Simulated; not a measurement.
How far to go with the plane-wave cutoff: C (P3m1, 4 atoms in the cell)

```
C
1.0
    1.23369    -2.13681     0.00000
    1.23369     2.13681     0.00000
    0.00000     0.00000     6.73013
C
4
Direct
  0.00000   0.00000   0.25743
  0.00000   0.00000   0.75000
  0.33333   0.66667   0.25000
  0.66667   0.33333   0.75000
```

Computed with PBEsol, default PAW files made with PBE (plane waves).

Base settings: basis.ecutwfc = 420 eV; kpoints.mp_grid.grid = 15 15 5; hamiltonian.xc = pbesol; hamiltonian.pseudopotentials = {kind: paw} (the program's default PAW files); scf.occupations.method = gaussian; scf.occupations.width = 0.1 eV.

The second cell is the first with its lattice scaled by 0.98.

The mesh stays at the base's, so the ladder's end is converged at best in this setting alone.

The first pressure column holds the program's estimate of the finite-basis (Pulay) stress, which hides part of the cutoff error; the other is without it.

Only quantities that move along the ladder and can be compared are tabulated.

The count of work is k-points × plane waves × bands × iterations; it is no time. 

The starting cell has typed, rounded lattice constants, without a prior relaxation at this level. Its lattice was rescaled by up to half a per cent. One atom was moved a little off its site on purpose.

Steps (basis.ecutwfc): 145 eV; 170 eV; 190 eV; 210 eV; 230 eV; 250 eV; 295 eV; 335 eV; 380 eV; 420 eV; 460 eV; 505 eV; 565 eV; 630 eV; 735 eV; 840 eV; 1010 eV.

Q: What is the coarsest basis.ecutwfc that holds the pressure without the Pulay estimate within 0.1 GPa of the last step, with all finer ones?

A: 460 eV, at 0.32 of the last step's count of work; the step before is off by 0.52 GPa.

Q: What is the coarsest basis.ecutwfc that holds the free energy within 2 meV/atom of the last step, with all finer ones?

A: 460 eV, at 0.32 of the last step's count of work; the step before is off by 4.0 meV/atom.

Q: What is the coarsest basis.ecutwfc that holds the forces within 0.02 eV/Å of the last step, with all finer ones?

A: 335 eV, at 0.19 of the last step's count of work; the step before is off by 0.025 eV/Å.

| basis.ecutwfc | free energy less the last step's (meV/atom) | energy of the compressed cell less the first (meV/atom) | pressure (GPa) | pressure without the Pulay estimate (GPa) | largest difference of a force vector from the last step's (eV/Å) | count of work / last |
|---|---|---|---|---|---|---|
| 145 eV | 4654.11 | 13.97 | 0.20 | -119.57 | 0.137 | 0.062 |
| 170 eV | 3131.86 | 40.32 | 5.90 | -103.23 | 0.179 | 0.085 |
| 190 eV | 2170.78 | 60.54 | 10.26 | -86.26 | 0.190 | 0.095 |
| 210 eV | 1429.90 | 70.36 | 12.69 | -67.79 | 0.166 | 0.086 |
| 230 eV | 885.04 | 70.86 | 13.02 | -49.90 | 0.122 | 0.13 |
| 250 eV | 517.89 | 56.65 | 7.88 | -34.86 | 0.080 | 0.12 |
| 295 eV | 146.14 | 29.28 | -0.15 | -15.01 | 0.025 | 0.16 |
| 335 eV | 45.94 | 22.11 | -2.19 | -7.60 | 0.006 | 0.19 |
| 380 eV | 12.43 | 20.10 | -2.63 | -4.28 | 0.001 | 0.22 |
| 420 eV | 3.96 | 20.19 | -2.58 | -3.13 | 0.000 | 0.26 |
| 460 eV | 1.64 | 20.25 | -2.56 | -2.69 | 0.000 | 0.32 |
| 505 eV | 1.18 | 20.24 | -2.56 | -2.59 | 0.000 | 0.35 |
| 565 eV | 0.91 | 20.20 | -2.58 | -2.62 | 0.000 | 0.42 |
| 630 eV | 0.47 | 20.16 | -2.59 | -2.64 | 0.000 | 0.48 |
| 735 eV | 0.10 | 20.11 | -2.60 | -2.62 | 0.000 | 0.62 |
| 840 eV | 0.05 | 20.10 | -2.61 | -2.61 | 0.000 | 0.75 |
| 1010 eV | 0.00 | 20.10 | -2.61 | -2.61 | 0.000 | 1.0 |

The energy difference between the two cells stays within 1 meV/atom of the last step's from 380 eV on, the total only from 565 eV on: much of the error is common to both cells and cancels.

Two neighbours can agree and both be off: 210 eV and 230 eV differ by 0.50 meV/atom in the energy of the compressed cell less the first, yet lie about 51 meV/atom from the last step.

At the lowest cutoff the pressure without the Pulay estimate lies 117 GPa under the last step's, the usual sign of Pulay stress in an incomplete plane-wave basis.

Keys are those of the program.
